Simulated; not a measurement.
**polar orthorhombic HfO2 (1 0 0) on alpha cristobalite (0 0 1), 2 In on Hf sites and one O taken out at each interface (film strained to the substrate, faces as cut)**

A periodic stack without vacuum, polar orthorhombic HfO2 (1 0 0) on alpha cristobalite (0 0 1), 2 In on Hf sites and one O taken out at each interface (film strained to the substrate, faces as cut): substrate slab Si8O16, film Hf8In4O22, surface cells [[0, 1], [-1, 0]] and [[0, 1], [-1, 0]], film strained by -0.4 and +0.3 %, faces O/O and Hf/Hf as cut (like faces can put a slab off its formula).

The start was prepared with a machine-learned potential, and the result is one local minimum, with the in-plane cell held and forces under 0.04 eV/Å; the film can end far from its bulk form.

Method: PBE (plane waves to 420 eV, PAW). Spin–orbit coupling is left out; PBE gaps are too small against experiment. Its k-point mesh 5×5×1, Fermi–Dirac width 0.05 eV.

- interface area: 25.8 Å²
- period: 32.93 Å
- gaps between the outermost planes at the two interfaces: 2.11 and 1.22 Å
- In–O contacts across the interfaces within 1.22 times the sum of covalent radii: 2, mean 2.14 Å
- In–Si contacts across the interfaces within 1.22 times the sum of covalent radii: 1, mean 2.76 Å
- spin-polarised check at this geometry: keeps a moment and lies 0.21 eV per cell lower, so the geometry and the slope given here belong to a higher, unpolarised state
- slope of the mean potential energy in the substrate (unpolarised run): -17.2 MV/cm × e

```
CELL_PARAMETERS angstrom
      5.08286     0.00044     0.09114
      0.00321     5.07590    -0.28545
      2.70956    -0.57947    33.06929
ATOMIC_POSITIONS crystal
  Si 0.09555 0.11423 0.14470
  Si 0.76004 0.64469 0.03701
  Si 0.63174 0.17542 0.09066
  Si 0.13621 0.63876 0.19889
  O  0.15044 0.33247 0.18158
  O  0.32899 0.11088 0.10793
  O  0.63815 0.46938 0.07445
  O  0.81284 0.17474 0.12875
  O  0.04154 0.55308 0.01606
  O  0.07898 0.82628 0.16352
  O  0.41690 0.71683 0.21633
  O  0.73456 0.95557 0.05469
  Si 0.95302 0.21938 0.36111
  Si 0.60315 0.75072 0.25300
  Si 0.49099 0.27881 0.30714
  Si 0.01921 0.74419 0.41404
  O  0.01034 0.43568 0.39839
  O  0.18628 0.22044 0.32432
  O  0.50113 0.56920 0.29009
  O  0.66938 0.27920 0.34558
  O  0.90640 0.67362 0.23713
  O  0.94172 0.92614 0.37891
  O  0.23106 0.84111 0.44321
  O  0.59384 0.05699 0.27179
  Hf 0.19204 0.43807 0.58450
  Hf 0.64514 0.45327 0.65395
  In 0.71536 0.89569 0.57661
  In 0.22283 0.83626 0.50737
  O  0.00813 0.23781 0.63410
  O  0.53620 0.24976 0.59625
  O  0.06397 0.12933 0.54667
  O  0.47139 0.64793 0.53977
  O  0.96239 0.59941 0.53813
  O  0.92386 0.71144 0.61857
  O  0.40876 0.70137 0.62484
  Hf 0.08053 0.49859 0.74553
  Hf 0.53600 0.53482 0.81519
  Hf 0.58731 0.95994 0.73479
  Hf 0.13302 0.92509 0.66517
  O  0.90496 0.32458 0.79965
  O  0.42586 0.30514 0.76196
  O  0.48169 0.13396 0.68002
  O  0.95400 0.15412 0.71761
  O  0.35737 0.67675 0.70389
  O  0.86342 0.66684 0.69641
  O  0.81118 0.78251 0.77577
  O  0.30734 0.79114 0.78337
  In 0.00530 0.56272 0.90500
  In 0.40432 0.62099 0.97916
  Hf 0.49307 0.02095 0.89587
  Hf 0.03527 0.00643 0.82643
  O  0.32306 0.34069 0.93235
  O  0.37494 0.21923 0.84518
  O  0.85526 0.20967 0.88351
  O  0.26493 0.74703 0.86160
  O  0.75976 0.75852 0.85467
  O  0.70117 0.80618 0.93901
  O  0.21584 0.86171 0.94147
```
